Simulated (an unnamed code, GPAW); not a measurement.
A GPAW input for a self-consistent single point of Li (P6_3/mmc, 4 atoms in the cell) (DFT PBE, plane waves, GPAW PAW datasets PBE (gpaw-data 1.0.1)):

```python
from ase import Atoms
from ase.units import GPa
from gpaw import GPAW

atoms = Atoms(['Li', 'Li', 'Li', 'Li'],
              cell=[[3.024255, 0.000000, 0.000000],
                    [-1.512127, 2.619082, 0.000000],
                    [0.000000, 0.000000, 10.182088]],
              positions=[[0.000000, 0.000000, 0.000000],
                         [0.000000, 0.000000, 5.091044],
                         [-0.000001, 1.746056, 2.545522],
                         [1.512129, 0.873026, 7.636566]],
              pbc=True)

calc = GPAW(mode={'name': 'pw', 'ecut': 550},
            xc='PBE',
            kpts={'size': (16, 16, 5), 'gamma': True},
            occupations={'name': 'fermi-dirac', 'width': 0.1},
            nbands=-10,
            convergence={'density': 1e-05, 'energy': 1e-05},
            symmetry={'symmorphic': False, 'tolerance': 0.0005},
            maxiter=100,
            txt='-')

atoms.calc = calc

energy = atoms.get_potential_energy()
print('Energy (eV):', round(energy, 6))
forces = atoms.get_forces()
print('Forces (eV/Ang):')
print(forces.round(5))
stress = atoms.get_stress()
print('Stress (GPa, Voigt):', (stress / GPa).round(4))
```

Q: Write the same calculation as an input for the unnamed code.

A: This is the input that was run; spellings and numerical settings could be chosen otherwise.

Unnamed-code input:
```yaml
crystal:
  lattice:
    - [3.02425500, 0.00000000, 0.00000000]
    - [-1.51212700, 2.61908200, 0.00000000]
    - [0.00000000, 0.00000000, 10.18208800]
  atoms:
    - { symbol: Li, position: [0.00000000, 0.00000000, 0.00000000] }
    - { symbol: Li, position: [0.00000000, 0.00000000, 0.50000000] }
    - { symbol: Li, position: [0.33333300, 0.66666700, 0.25000000] }
    - { symbol: Li, position: [0.66666700, 0.33333300, 0.75000000] }
kpoints:
  mp_grid: { grid: [16, 16, 5] }
hamiltonian:
  xc: pbe
  pseudopotentials: { paw: { folder: ./paw }, kind: paw }
scf:
  occupations: { method: fermi_dirac, width: 0.1 eV }
output:
  forces: true
  eigenvalues: true
  stress: true
```

Basis, cutoffs, solver keys and any potentials are the target program's own. This input uses DFT, PBE, plane waves, PAW files. Both were run: pressure 0.09 GPa in GPAW and 0.05 in the unnamed code. The unnamed code's pressure is the one without its finite-basis correction.

On the unnamed code: the starting cell comes from a database of computed structures (which also holds hypothetical and non-ambient phases and stackings), without a prior relaxation at this level. Its lattice was rescaled by a random factor within 2.5 % of one. For this run, on top of that: lattice scaled by 0.98.

On GPAW: the starting cell comes from a database of computed structures (which also holds hypothetical and non-ambient phases and stackings), without a prior relaxation at this level. Its lattice was rescaled by a random factor within 2.5 % of one. For this run, on top of that: lattice scaled by 0.98.
